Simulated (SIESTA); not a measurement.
Input and output of a self-consistent single point for a (111) slab of AlRu (cut from a parent of space group no. 221; 10 atoms in the cell) (SIESTA).

Computed with LDA PW92, numerical atomic orbitals DZP, PseudoDojo LDA standard norm-conserving potentials (rewritten from UPF to PSML) (SIESTA 5.4.2).

```
AlRu
1.0
    4.28875     0.00000     0.00000
    2.14438     3.71417     0.00000
    0.00000     0.00000    17.74880
Al Ru
5 5
Direct
  0.52883   0.86059   0.33022
  0.19549   0.52725   0.42723
  0.86216   0.19392   0.52426
  0.52883   0.86059   0.62127
  0.19549   0.52725   0.71829
  0.19549   0.52725   0.28171
  0.86216   0.19392   0.37873
  0.52883   0.86059   0.47574
  0.19549   0.52725   0.57276
  0.86216   0.19392   0.66978
```

Reference input (self-consistent single point, DFT, GGA PBE, numerical atomic orbitals DZP, PseudoDojo PBE standard norm-conserving potentials (rewritten from UPF to PSML)): XC.functional = GGA; XC.authors = PBE; potentials = PseudoDojo PBE standard; PAO.BasisSize = DZP; PAO.EnergyShift = 0.01 Ry; MeshCutoff = 300 Ry; kgrid.MonkhorstPack = 6 6 1; OccupationFunction = FD; ElectronicTemperature = 0.1 eV; MaxSCFIterations = 150; SCF.Mixer.Method = Pulay; SCF.Mixer.Weight = 0.25. This run's input differs from it in these lines:

```diff
@@ -1,2 +1,2 @@
-# files in the folder: Al.psml Ru.psml (PseudoDojo PBE standard)
+# files in the folder: Al.psml Ru.psml (PseudoDojo LDA standard)
 SystemName  AlRu
@@ -30,4 +30,4 @@
 
-XC.functional                GGA
-XC.authors                   PBE
+XC.functional                LDA
+XC.authors                   PW92
 PAO.BasisSize                DZP
```

Output, abridged:

```
        iscf     Eharris(eV)        E_KS(eV)     FreeEng(eV)     dDmax    Ef(eV) dHmax(eV)
   scf:    1   -13744.473582   -13980.055122   -13980.388512  1.247996 -3.204951 54.424493
   scf:    2    -4544.264676   -11084.442969   -11084.697185  1.352416 -3.190045285.298660
   scf:    3   -14536.563048   -13985.272016   -13985.581246  1.274281 -5.153804 56.285076
   scf:    4   -13993.412470   -14026.490639   -14026.765222  0.392554 -5.570074 33.801477
   scf:    5   -14044.107458   -14064.833890   -14065.225042  0.318785 -4.861706 16.130322
   [... 14 lines left out ...]
   scf:   20   -14075.603047   -14075.603047   -14075.993448  0.000042 -4.796181  0.000867
   scf:   21   -14075.603044   -14075.603045   -14075.993448  0.000028 -4.796304  0.000547
   scf:   22   -14075.603048   -14075.603047   -14075.993448  0.000023 -4.796295  0.000511
   scf:   23   -14075.603047   -14075.603047   -14075.993448  0.000006 -4.796298  0.000204
SCF Convergence by DM+H criterion
max |DM_out - DM_in|         :     0.0000055240
max |H_out - H_in|      (eV) :     0.0002042784
SCF cycle converged after 23 iterations

Using DM_out to compute the final energy and forces

siesta: E_KS(eV) =           -14075.6030

siesta: E_KS - E_eggbox =    -14075.6030

siesta: Atomic forces (eV/Ang):
     1   -0.000069    0.000031   -0.098536
     2    0.000121   -0.000049   -0.184490
     3   -0.000301    0.000164   -0.076966
     4   -0.000245    0.000131   -0.104538
     5   -0.000083    0.000057   -0.996734
     6   -0.000409    0.000243    2.077639
     7   -0.001283    0.000733   -0.406846
     8   -0.000012   -0.000005    0.150287
     9   -0.003473    0.002027   -0.015517
    10   -0.000918    0.000520   -0.343149
   Tot   -0.006672    0.003850    0.001150
   Max    2.077639
   [... lines left out ...]
siesta: FreeEng =    -14075.993448
siesta: Cell volume =        282.723358 Ang**3
siesta:         -93.73517715        -71.30083049  kBar
   [... lines left out ...]
     3     0.080063    2.919937  Al
     4     0.236725    2.763275  Al
     5    -0.157439    3.157439  Al
     6     0.144815   15.855185  Ru
     7    -0.027833   16.027833  Ru
     8    -0.002551   16.002551  Ru
     9    -0.074719   16.074719  Ru
    10    -0.044409   16.044409  Ru
 Total    -0.000000

siesta: Electric dipole (a.u.)  =    0.000000   -0.000000   -0.152949
siesta: Electric dipole (Debye) =    0.000000   -0.000000   -0.388758
```

The run converged in 23 iterations. Against the reference run the largest force goes from 1.294 to 2.078 eV/Å.

The starting cell comes from a database of computed structures (which also holds hypothetical and non-ambient phases and stackings), without a prior relaxation at this level. The slab is cut from that crystal, and its faces are unrelaxed. Its lattice was rescaled in the plane by a random factor within 2.5 % of one. Spin polarisation is off. Values carry the incompleteness of an atom-centred basis. Forces in this geometry exceed 1 eV/Å.

Cost on one core of a shared machine: roughly 70 s.
